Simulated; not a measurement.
**Worked example: self-consistent single point of BP (R3m, 2 atoms in the cell) in the unnamed code**

Method of the run: PBE (plane waves, PAW; the unnamed code).

This input was run:

Unnamed-code input:
```yaml
crystal:
  lattice:
    - [0.000000, 2.281350, 2.281350]
    - [2.281350, 0.000000, 2.281350]
    - [2.281350, 2.281350, 0.000000]
  atoms:
    - { symbol: B, position_ang: [0.028868, 0.028868, 0.028868] }
    - { symbol: P, position_ang: [1.140675, 1.140675, 1.140675] }
basis:
  ecutwfc: 420.0 eV
kpoints:
  mp_grid: { grid: [9, 9, 9] }
hamiltonian:
  xc: pbe
  pseudopotentials: { kind: paw }
scf:
  occupations: { method: fermi_dirac, width: 0.05 eV }
output:
  forces: true
  eigenvalues: true
  stress: true
```

The program printed (abridged):

```
WARN dft: RAYON_NUM_THREADS=1 ignored (pool sized by the plan → 1); use --threads N
Pseudopotentials: kind: paw
Pseudopotential: B, paw, valence charge 3
Pseudopotential: P, paw, valence charge 5
Crystal: 2 atoms, lattice volume = 23.747 Å³
Basis set: ecut = 420 eV, 459 PW (Γ), exchange–correlation on 48×48×48 points (8 copies of the dense FFT grid, shifted against one another)
Bands: 8, of which v1, the nominal top of the filled ones, is band 4 counted from 1 (3 counted from 0)
Symmetry: 6 space group operations
Space group: R3m (ITA 160), of the structure as read, at distance tolerance 2.9e-5 Å
k-points: 85 of 729 (time reversal used)
Initial density: superposition of atomic densities (neutral atoms: chi_scale 0, normalization atom), corrected by the library's trained network
Initial wavefunctions: pseudopotential atomic-orbital guess
Eigensolver: davidson
Functional: x = pbe(κ = 0.804, μ = 0.2195149727645171), c = pbe(β = 0.06672455060314922)
SCF iter   1: F=—  HF=-912.420946 eV  |F-HF|=—  |Δ(HF+E_count)|=         —  Δρ=1.56e-3  dr2=5.27e-4  ethr=1.77e-3  ⟨swp⟩=6.1  Hψ=6282  notcnv=0
all-band conjugate gradients solve this SCF's bands
preconditioner: auto → none
SCF iter   2: F=—  HF=-912.421078 eV  |F-HF|=—  |Δ(HF+E_count)|=   1.31e-4  Δρ=8.95e-4  dr2=1.93e-4  ethr=6.59e-6  ⟨swp⟩=2.2  Hψ=1710  notcnv=0
SCF iter   3: F=—  HF=-912.421037 eV  |F-HF|=—  |Δ(HF+E_count)|=   4.04e-5  Δρ=4.12e-4  dr2=2.00e-5  ethr=2.42e-6  ⟨swp⟩=2.0  Hψ=957  notcnv=0
SCF iter   4: F=—  HF=-912.421059 eV  |F-HF|=—  |Δ(HF+E_count)|=   2.17e-5  Δρ=1.32e-4  dr2=5.10e-6  ethr=2.49e-7  ⟨swp⟩=2.0  Hψ=1018  notcnv=0
SCF iter   5: F=—  HF=-912.421058 eV  |F-HF|=—  |Δ(HF+E_count)|=   1.17e-6  Δρ=3.83e-5  dr2=4.40e-7  ethr=6.37e-8  ⟨swp⟩=2.0  Hψ=943  notcnv=0
SCF iter   6: F=-912.421058 eV  HF=-912.421058 eV  |F-HF|=2.50e-8  |Δ(HF+E_count)|=   1.11e-7  Δρ=1.07e-5  dr2=3.48e-8  ethr=1.25e-9  ⟨swp⟩=5.5  Hψ=3493  notcnv=0
SCF 1 converged in 6 iterations: F = -912.421058 eV  dr2 = 3.48e-8
SCF converged after 6 iterations
Free energy (F): -912.421058 eV
Harris-Foulkes:  -912.421058 eV  (|F-HF|=2.50e-8)
Internal energy: -912.421057 eV  (E = F + TS)
E sigma→0 (E₀):  -912.421057 eV
Entropy (-TS):   -0.000000 eV (-0.000 meV/atom)
Fermi energy:    9.758950 eV
--- Per-component energies (eV) ---
  E_band       = 20.903387
  E_kinetic    = 120.923456
  E_local      = -69.144896  (includes V_loc(G=0)·N_el)
  E_nonlocal   = 44.940228
  E_hartree    = 17.270624
  E_xc         = -94.590281
  E_vxc        = -100.180807  (∫ρ·V_xc dr)
  E_paw        = -647.925523  (= ΣΔE_a)
  E_vpaw       = -10.176104  (= ΣTr[D̂ρ^β])
  E_aug_tail   = 0.000000  (compensation charges beyond the density's cutoff)
  E_ewald      = -283.894665
  E_smearing   = -0.000000  (= −TS)
  E_closure    = 0.000000  (closes the sum)
  Σ components = -912.421058   (vs F -912.421058, Δ=0.00e0)
--- Forces (eV/Å), atoms counted from 1 ---
  atom   1  B     -0.57957539    -0.57957539    -0.57957539
  atom   2  P      0.57956162     0.57956162     0.57956162
  max |Σ_I F_I| component: 1.38e-5 eV/Å
--- Stress (GPa, compression-positive) ---
       -1.262685       1.461484       1.461484
        1.461484      -1.262685       1.461484
        1.461484       1.461484      -1.262685
  P = ⅓ Tr σ = -1.2627 GPa (-12.627 kbar)
  The stress holds the Pulay correction. Without it, at fixed plane waves, as pw.x and ABINIT print it: P = -1.3886 GPa
--- Band table (eV; the first three rows and the last of 85) ---
  k-point 0: bands = ["-6.2719", "8.6040", "9.2686", "9.2686", "12.2650", "12.2650", "12.7264", "16.1597"]
  k-point 1: bands = ["-6.0532", "7.5675", "8.4129", "8.9073", "12.7259", "12.7635", "13.2009", "16.8177"]
  k-point 2: bands = ["-5.4086", "4.9572", "7.8116", "8.2866", "12.9416", "13.3958", "13.9115", "18.1839"]
  k-point 84: bands = ["-2.7954", "0.1360", "6.2513", "7.0973", "12.9812", "14.3390", "14.4994", "19.4680"]
```

The run converged in 6 iterations.

The starting cell has typed, rounded lattice constants, without a prior relaxation at this level. Its lattice was rescaled by up to half a per cent. One atom was moved a little off its site on purpose. Forces in this geometry exceed 1 eV/Å. The unnamed code's pressure includes its estimate of the finite-basis (Pulay) stress.
